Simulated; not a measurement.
PbS: P = 15 GPa

Base system: PbS (space group P6_3/mmc, No. 194; a = 4.951 Å, c = 5.916 Å).

One thing is altered: a hydrostatic pressure of 15 GPa.

Computed with an electronic-structure code, PBEsol, PAW, cutoff 420 eV, no SOC. Settings: 8×8×6 k-points, 0.05 eV Fermi–Dirac smearing.

The volume per atom shrinks by 5.96 Å³ to 25.44 Å³ and the density goes up by 1.48 g/cm³, from 6.33 g/cm³ to 7.81 g/cm³. The lattice parameter a drops by 0.660 bohr (9.356 bohr → 8.695 bohr) and the c/a ratio increases by 0.011 (1.195 → 1.206). The shortest interatomic distance shrinks by 0.381 bohr, from 5.401 bohr to 5.020 bohr and the band gap falls by 0.63 eV (1.29 eV → 0.66 eV). The gap character becomes indirect, H → k = (0.125, 0.125, 0.167) in the run's primitive reciprocal basis (base: direct at H) and the smallest direct gap decreases by 0.52 eV to 0.77 eV. The width of the top valence band rises by 1.13 eV (2.02 eV → 3.15 eV) and the electron mass (principal values) is 0.48, 0.54, 2.8 mₑ.

With Pb present, leaving out spin-orbit coupling can shift gaps and masses markedly. Effective masses come from finite differences of ±0.01 Å⁻¹. At 15 GPa the conduction-band minimum is the lowest point of the k-mesh, not a refined minimum, so the true indirect gap may be somewhat smaller and the electron masses are those at that mesh point. Relaxations keep the symmetry of their start, so a distortion to a lower symmetry or another phase is not found. So far from ambient conditions the real material may have changed phase. The base started in P6_3mc and relaxed to P6_3/mmc at this level. This is not the ambient-pressure structure of PbS.
